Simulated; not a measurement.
Reference: W (Im-3m), PBEsol, rigid bands (plane waves, PAW, scalar-relativistic); axes and stresses refer to this cell.

```yaml
crystal:
  lattice:
    - [-1.57735, 1.57735, 1.57735]
    - [1.57735, -1.57735, 1.57735]
    - [1.57735, 1.57735, -1.57735]
  atoms:
    - { symbol: W, position: [0.00000, 0.00000, 0.00000] }
```

* **root-mean-square Fermi velocity**: 9.1 ×10⁵ m/s
* **density of states at the Fermi level per atom**: 0.44 states/eV
* **Drude plasma energy**: 7.8 eV

| Change | root-mean-square Fermi velocity | density of states at the Fermi level per atom | Drude plasma energy |
|---|---|---|---|
| hydrostatic pressure -2 GPa | 9.1 ×10⁵ m/s | [?] | [?] |
| hydrostatic pressure 10 GPa | 9.4 ×10⁵ m/s | 0.44 states/eV | 8.1 eV |
| hydrostatic pressure 2 GPa | 9.2 ×10⁵ m/s | 0.44 states/eV | [?] |
| uniaxial stress along [111] of -1 GPa (compression positive) | 9.1 ×10⁵ m/s | [?] | 7.8 eV |

Task: Some entries are withheld; supply them.

Result: 
- hydrostatic pressure -2 GPa, density of states at the Fermi level per atom: 0.44 states/eV
- hydrostatic pressure -2 GPa, Drude plasma energy: 7.7 eV
- hydrostatic pressure 2 GPa, Drude plasma energy: 7.9 eV
- uniaxial stress along [111] of -1 GPa (compression positive), density of states at the Fermi level per atom: 0.44 states/eV

Metals at this level; values at 300 K, both spins, means over directions. As a rough test of the mesh, the Fermi surface's area from every second k point differs by up to 7 %. Spin-orbit coupling is left out unless a row names it. Stresses and pressures are the targets of the relaxation.  The structure type is held under load, also where the real crystal would transform.
